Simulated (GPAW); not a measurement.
## A short convergence ladder for ScPd3 (Pm-3m, 4 atoms in the cell)

```
CELL_PARAMETERS angstrom
      3.99955     0.00000     0.00000
      0.00000     3.99955     0.00000
      0.00000     0.00000     3.99955
ATOMIC_POSITIONS crystal
  Sc 0.00000 0.00000 0.00000
  Pd 0.50000 0.50000 0.00000
  Pd 0.00000 0.50000 0.50000
  Pd 0.50000 0.00000 0.50000
```

Base method: LDA (Perdew-Wang 92), GPAW PAW datasets LDA (gpaw-data 1.0.1) (plane waves; GPAW).

Base settings: mode = pw; ecut = 800 eV; xc = LDA; kpts = 4 4 4; mesh shift (steps) = 0 0 0; occupations.name = methfessel-paxton; occupations.width = 0.1 eV; occupations.order = 0; nbands = -12; convergence.density = 1e-05 e/electron.

Core times come from one kind of shared machine, to one figure; runs under 30 s give none. Relaxations with the same five steps differ here between 0.7 and 1 in relative time, so the time column shows mostly machine noise; the number of steps is the better guide to cost.

**The force threshold of a relaxation**

On ScPd₃ (P4mm, 4 atoms in the cell): one atom moved by 0.15 angstrom.

In this ladder: optimizer = BFGS.

The mesh stays at the base's, so the ladder's end is converged at best in this setting alone.

Only quantities that move along the ladder and can be compared are tabulated.

| fmax | largest force left (eV/Å) | relaxation steps | core time / last (rough) |
|---|---|---|---|
| 0.2 eV/Å | 0.0315 | 4 | 0.8 |
| 0.1 eV/Å | 0.0313 | 4 | 0.8 |
| 0.05 eV/Å | 0.0315 | 4 | 0.7 |
| 0.03 eV/Å | 0.0082 | 5 | 1 |
| 0.02 eV/Å | 0.0082 | 5 | 0.7 |
| 0.01 eV/Å | 0.0082 | 5 | 1 |
| 0.005 eV/Å | 0.0023 | 6 | 0.9 |
| 0.002 eV/Å | 0.0019 | 8 | 1 |
| 0.001 eV/Å | 0.0007 | 9 | 1 |

The largest force left falls because the threshold does: it shows where each relaxation stopped, and has no limit to converge to but zero. Several thresholds stop at the same step, so tightening fmax between them changes nothing.

On the base run: the starting cell comes from a database of computed structures (which also holds hypothetical and non-ambient phases and stackings), without a prior relaxation at this level. Its lattice was rescaled by up to half a per cent. Spin polarisation is off. In the base run, with a pressure of about -11 GPa the cell is away from its equilibrium volume at this level. Without a gap this mesh is coarse (it stands for a supercell whose shortest vector is 16 Å).
